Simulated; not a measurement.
AlN (P6_3mc), the program with r2SCAN with spin-orbit coupling, rigid bands: Condition of this run: biaxial stress in the c plane of 13.5 GPa (compression positive) (the target of the relaxation). band gap 5.21 eV, N_c = 4.58e18 cm⁻³ and N_v = 2.31e20 cm⁻³ at 300 K, conductivity masses along x (a = (3.03, 0.00, 0.00) Å; b = (-1.51, 2.62, 0.00) Å; c = (0.00, 0.00, 5.06) Å) of 0.345 mₑ (electrons) and 2.27 mₑ (holes). Take k_BT = 0.02585 eV.

Q: Find the intrinsic carrier density and the intrinsic Fermi level.

A: n_i = √(N_c N_v) exp(−E_g/2k_BT) = 3.25e19 × exp(−100.77) = 5.6e-25 cm⁻³. The level lies (k_BT/2) ln(N_v/N_c) = 51 meV from mid-gap (positive towards the conduction band). Each 0.1 eV added to the gap lowers n_i by a factor of 6.9.

Q: A film of it is 5 nm thick, with its normal along the direction named. Estimate the confinement energies in an infinite well.

A: ħ²π²/(2m t²) = 0.376 eV·nm²/(m/mₑ × t²) gives 43.6 meV for electrons and 6.63 meV for holes, so the gap would widen to about 5.26 eV. Finite barriers and nonparabolic bands lower this, and with several valleys or bands the heaviest mass along the normal sets the lowest level, not this average.

Q: What thermal injection velocity √(2k_BT/πm) limits a ballistic channel along the direction named?

A: 9.16e6 cm/s for electrons and 3.57e6 cm/s for holes, a ratio of √(m_h/m_e) = 2.57, for dilute carriers.

Rigid, parabolic bands with the computed gap; masses take one relaxation time for all states. Geometry: cell and atoms relaxed with PBEsol.
